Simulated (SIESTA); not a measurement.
## A self-consistent single point of SnS (Cmcm, 4 atoms in the cell) with SIESTA

Level of theory: LDA PW92, numerical atomic orbitals TZP, PseudoDojo LDA standard norm-conserving potentials (rewritten from UPF to PSML) run with SIESTA.

Input as run:

```
# files in the folder: Sn.psml S.psml (PseudoDojo LDA standard)
SystemName  SnS
SystemLabel SnS

NumberOfAtoms                4
NumberOfSpecies              2
%block ChemicalSpeciesLabel
  1 50 Sn
  2 16 S
%endblock ChemicalSpeciesLabel
LatticeConstant              6.103202 Ang
%block LatticeVectors
     0.339821622   -0.940489926    0.000000000
     0.339821622    0.940489926    0.000000000
     0.000000000    0.000000000    0.684394847
%endblock LatticeVectors
AtomicCoordinatesFormat      ScaledCartesian
%block AtomicCoordinatesAndAtomicSpecies
     0.339821622   -0.714772344    0.171098712  1
     0.339821622    0.714772344    0.513296135  1
     0.339821622   -0.284027958    0.171098712  2
     0.339821622    0.284027958    0.513296135  2
%endblock AtomicCoordinatesAndAtomicSpecies

XC.functional                LDA
XC.authors                   PW92
PAO.BasisSize                TZP
PAO.EnergyShift              0.01 Ry
MeshCutoff                   300 Ry
%block kgrid.MonkhorstPack
    7   0   0  0.5
    0   7   0  0.5
    0   0   7  0.5
%endblock kgrid.MonkhorstPack
OccupationFunction           MP
OccupationMPOrder            0
ElectronicTemperature        100.0 meV

MaxSCFIterations             150
SCF.Mixer.Method             Pulay
SCF.Mixer.Weight             0.2
SCF.Mixer.History            6
SCF.DM.Tolerance             1.0E-05
Diag.ParallelOverK           true
WriteForces                  true
Charge.Mulliken              end
```

Log, with long lists cut:

```
reinit: Reading from file input.fdf

reinit: System Name: SnS
reinit: System Label: SnS

coor:   Atomic-coordinates input format  =     Cartesian coordinates
coor:                                          (in units of alat)

siesta: Atomic coordinates (Bohr) and species
siesta:      3.91929  -8.24374   1.97335  1        1
siesta:      3.91929   8.24374   5.92004  1        2
siesta:      3.91929  -3.27580   1.97335  2        3
siesta:      3.91929   3.27580   5.92004  2        4

siesta: System type = bulk

initatomlists: Number of atoms, orbitals, and projectors:      4    78    72

siesta: ******************** Simulation parameters ****************************
redata: Spin configuration                          = none
redata: Time-Reversal Symmetry                      = T
redata: Number of Atomic Species                    =        2
redata: Mesh Cutoff                                 =   300.0000 Ry
redata: Net charge of the system                    =     0.0000 |e|
redata: Min. number of SCF Iter                     =        0
redata: Max. number of SCF Iter                     =      150
redata: SCF convergence failure will abort job
redata: SCF mix quantity                            = Hamiltonian
redata: Mix DM or H after convergence               =   F
redata: Recompute H after scf cycle                 =   F
redata: Mix DM in first SCF step                    =   T
redata: No kicks to SCF
redata: DM Mixing Weight for Kicks                  =     0.5000
redata: Require Harris convergence for SCF          =   F
redata: Harris energy tolerance for SCF             =     0.000100 eV
redata: Require DM convergence for SCF              =   T
redata: DM tolerance for SCF                        =     0.000010
redata: Require EDM convergence for SCF             =   F
redata: EDM tolerance for SCF                       =     0.001000 eV
redata: Require H convergence for SCF               =   T
   [... lines left out ...]
diag: Used triangular part                          = Lower
diag: Absolute tolerance                            =  0.100E-15
diag: Orthogonalization factor                      =  0.100E-05
diag: Memory factor                                 =  1.0000

superc: Internal auxiliary supercell:     5 x     5 x     5  =     125
superc: Number of atoms, orbitals, and projectors:    500   9750   9000

                        Single-point calculation

superc: Internal auxiliary supercell:     5 x     5 x     5  =     125
superc: Number of atoms, orbitals, and projectors:    500   9750   9000

outcell: Unit cell vectors (Ang):
        2.074000   -5.740000    0.000000
        2.074000    5.740000    0.000000
        0.000000    0.000000    4.177000

outcell: Cell vector modules (Ang)   :    6.103202    6.103202    4.177000
outcell: Cell angles (23,13,12) (deg):     90.0000     90.0000    140.2680
outcell: Cell volume (Ang**3)        :     99.4524
new_DM -- step:     1
Initializing Density Matrix...

Attempting to read DM from file... Failed...
DM filled with atomic data:

InitMesh: MESH = 60 x 60 x 60 = 216000
InitMesh: Mesh cutoff (required, used) =   300.000   301.982 Ry

stepf: Methfessel-Paxton step function
       Using Hermite-Gauss polynomials of order  0
        iscf     Eharris(eV)        E_KS(eV)     FreeEng(eV)     dDmax    Ef(eV) dHmax(eV)
   scf:    1    -4881.434328    -4876.952814    -4876.952814  0.940242 -3.930428  4.484401
   scf:    2    -4878.185640    -4877.639007    -4877.639007  0.033522 -3.990170  2.846773
   scf:    3    -4878.036210    -4877.899619    -4877.899619  0.040511 -4.029446  0.961120
   scf:    4    -4877.951115    -4877.931467    -4877.931467  0.022214 -4.124245  0.157854
   scf:    5    -4877.921537    -4877.929923    -4877.929923  0.005115 -4.122417  0.179696
   scf:    6    -4877.932942    -4877.933391    -4877.933391  0.003538 -4.131850  0.041407
   scf:    7    -4877.933668    -4877.933636    -4877.933636  0.000725 -4.129933  0.006462
   scf:    8    -4877.933617    -4877.933635    -4877.933635  0.000306 -4.130614  0.007739
   scf:    9    -4877.933644    -4877.933642    -4877.933642  0.000108 -4.130017  0.000055
   scf:   10    -4877.933642    -4877.933642    -4877.933642  0.000002 -4.130013  0.000042
SCF Convergence by DM+H criterion
max |DM_out - DM_in|         :     0.0000019616
max |H_out - H_in|      (eV) :     0.0000419231
SCF cycle converged after 10 iterations

Using DM_out to compute the final energy and forces

siesta: E_KS(eV) =            -4877.9336

siesta: E_KS - E_eggbox =     -4877.9336

siesta: Atomic forces (eV/Ang):
     1   -0.000000    0.422906   -0.000000
     2   -0.000000   -0.422906    0.000000
     3    0.000000   -0.021059    0.000000
     4   -0.000000    0.021059   -0.000000
   Tot   -0.000000    0.000000    0.000000
   Max    0.422906
   Res    0.172865    sqrt( Sum f_i^2 / 3N )
   Max    0.422906    constrained

Stress tensor Voigt[x,y,z,yz,xz,xy] (kbar):       62.92       47.62       61.41       -0.00       -0.00       -0.00
(Free)E + p*V (eV/cell)    -4881.4915
Target enthalpy (eV/cell)    -4877.9336

siesta: Program's energy decomposition (eV):
siesta: Ebs     =      -705.447728
siesta: Eions   =      5806.105527
siesta: Ena     =       624.651746
siesta: Ekin    =      2746.353648
siesta: Enl     =     -1122.260769
siesta: Eso     =         0.000000
siesta: Edftu   =         0.000000
siesta: DEna    =        28.185983
siesta: DUscf   =         0.901582
siesta: DUext   =         0.000000
siesta: Ex      =     -1234.723970
siesta: Ec      =      -114.936335
siesta: Exc     =     -1349.660304
siesta: Eharris =     -4877.933642
siesta: Etot    =     -4877.933642
siesta: FreeEng =     -4877.933642

siesta: Atomic forces (eV/Ang):
siesta:      1   -0.000000    0.422906   -0.000000
siesta:      2   -0.000000   -0.422906    0.000000
siesta:      3    0.000000   -0.021059    0.000000
siesta:      4   -0.000000    0.021059   -0.000000
siesta: ----------------------------------------
siesta:    Tot   -0.000000    0.000000    0.000000

siesta: Stress tensor (static) (eV/Ang**3):
siesta:     0.039271   -0.000000   -0.000000
siesta:    -0.000000    0.029722   -0.000000
siesta:    -0.000000   -0.000000    0.038330

siesta: Cell volume =         99.452365 Ang**3

siesta: Pressure (static):
siesta:                Solid            Molecule  Units
   [... lines left out ...]
siesta:         -57.31666148        -37.89466687  kBar
   [... lines left out ...]
               5px     5py     5pz     5px     4dxy    4dyz    4dz2    4dxz
               4dx2-y2 5dxy    5dyz    5dz2    5dxz    5dx2-y2
   1 14.202   1.383  -0.297   0.691   0.498   0.369   0.393  -0.003   0.030
              0.017   0.160   0.114   0.106   2.004   2.006   2.005   2.003

              2.002   0.095   0.123   0.100   0.236   0.165
   2 14.202   1.383  -0.297   0.691   0.498   0.369   0.393  -0.003   0.030
              0.017   0.160   0.114   0.106   2.004   2.006   2.005   2.003

              2.002   0.095   0.123   0.100   0.236   0.165

Species: S
Atom  Qatom  Qorb
               3s      3s      3s      3py     3pz     3px     3py     3pz
               3px     3py     3pz     3px     3Pdxy   3Pdyz   3Pdz2   3Pdxz
               3Pdx2-y2
   3  5.798   1.397  -0.072   0.379   0.972   1.019   1.038  -0.097  -0.072
             -0.048   0.450   0.394   0.348   0.013   0.011   0.013   0.032

              0.023
   4  5.798   1.397  -0.072   0.379   0.972   1.019   1.038  -0.097  -0.072
             -0.048   0.450   0.394   0.348   0.013   0.011   0.013   0.032

              0.023

mulliken: Qtot =       40.000

Mulliken Atomic Populations:
Atom #   charge [q] valence [e]  Species
     1    -0.202315   14.202315  Sn
     2    -0.202315   14.202315  Sn
     3     0.202315    5.797685  S
     4     0.202315    5.797685  S
 Total     0.000000
```

The run converged in 10 iterations.

The cell is that of the high-temperature phase, measured at 905 K, without a prior relaxation at this level. Values carry the incompleteness of an atom-centred basis. The Mulliken charges have the wrong polarity (Sn negative, S positive): they depend on how overlapping orbitals are shared out between atoms, and don't show that electrons move from S to Sn. With a pressure of about -6 GPa the cell is larger than its static equilibrium volume at this level; thermal expansion is part of the difference.

Cost on one core of a shared machine: roughly 2 min.
